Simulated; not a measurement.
HfO2, pressure series

Base system: HfO2 (space group P4_2/nmc, No. 137).

```
HfO2
1.0
    3.56753     0.00000     0.00000
    0.00000     3.56753     0.00000
    0.00000     0.00000     5.16669
Hf O
2 4
Cartesian
  0.00000   0.00000   0.00000
  1.78377   1.78377   2.58335
  0.00000   1.78377   1.03385
  0.00000   1.78377   3.61720
  1.78377   0.00000   1.54950
  1.78377   0.00000   4.13284
```

Cell and atoms are relaxed at each pressure.

Levels (PAW, earlier PAW set): PBEsol (420 eV, no spin-orbit coupling); r2SCAN (500 eV, without spin-orbit coupling); HSE06 (420 eV, without spin-orbit coupling); PBEsol+SOC (600 eV, spin-orbit coupling included).

Band gaps by level, all at the geometries relaxed with PBEsol:

```tsv
case	PBEsol	r2SCAN	HSE06	PBEsol+SOC
base	4.57 eV	5.22 eV	6.34 eV	–
pressure −2 GPa	4.58 eV	5.24 eV	6.35 eV	4.58 eV
pressure −1 GPa	4.58 eV	5.24 eV	6.35 eV	–
pressure 3 GPa	4.53 eV	5.19 eV	6.31 eV	–
pressure 15 GPa	4.42 eV	?	?	4.42 eV
pressure 30 GPa	4.30 eV	4.97 eV	6.10 eV	4.30 eV
pressure 50 GPa	4.00 eV	4.69 eV	5.83 eV	4.00 eV
```

Task: What belongs in the blanks?

Result: 
- pressure 15 GPa, r2SCAN: 5.09 eV
- pressure 15 GPa, HSE06: 6.22 eV

Single points use the geometry relaxed with PBEsol. HSE06 gaps are upper bounds (no full band path). Despite the heavy Hf, spin-orbit coupling leaves the PBEsol gap unchanged to 0.01 eV wherever it was run. Load acts through the strain it causes; cell and atoms are relaxed under it. Stability against distortions was not tested. Competing high-pressure phases were not computed. This is not the structure that HfO2 has at room temperature and ambient pressure.
